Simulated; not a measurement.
Start from CdS in the wurtzite structure (space group P6_3mc, No. 186; a = 4.196 Å, c = 6.830 Å).

The other end (x = 1) is CdTe in the wurtzite structure (space group P6_3mc, No. 186; a model cell, its experimental status unchecked): 36.26 Å³/atom, gap 0.62 eV; this end may not be an ambient phase.

All numbers come from PBE, without spin-orbit coupling.

Te replaces a fraction x of S; each row is one arrangement (x, atoms in the cell, starting space group or random), fully relaxed.

One change was made to it. Results:

```csv
quantity,base,after
mixing energy (against an end that may be hypothetical),–,+26 meV/atom
mean first-shell distances,–,"S–Cd 2.591 Å (end compound 2.565 Å), Te–Cd 2.827 Å (end compound 2.865 Å)"
band gap,1.11 eV,0.55 eV
"valence-band top at Γ (three highest levels, from the VBM)","0.00, 0.00, -0.04 eV","0.00, -0.17, -0.30 eV"
"gap character (in this cell's own zone, which can be folded)",direct at Γ,direct at Γ
```

Which of these changes matches the shifts?
A) x(Te) = 0.75, 8 atoms, P3m1
B) x(Te) = 0.333, 12 atoms, Cm
C) x(Te) = 0.5, 12 atoms, Cm

B, x(Te) = 0.333, 12 atoms, Cm. For comparison, the mixing energy in the other runs: x(Te) = 0.75, 8 atoms, P3m1 gives +35 meV/atom; x(Te) = 0.5, 12 atoms, Cm gives +32 meV/atom.

These are small ordered cells, not random alloys; other orderings at the same x differ. Spin-orbit coupling, missing from the scalar runs, can matter with Te. No phonon test of stability was made. This is not the structure that CdTe has at room temperature and ambient pressure. The zero or small gap of Cd4Te3S can change with the level of theory. Labels are those of the standard path for the cell's own space group.
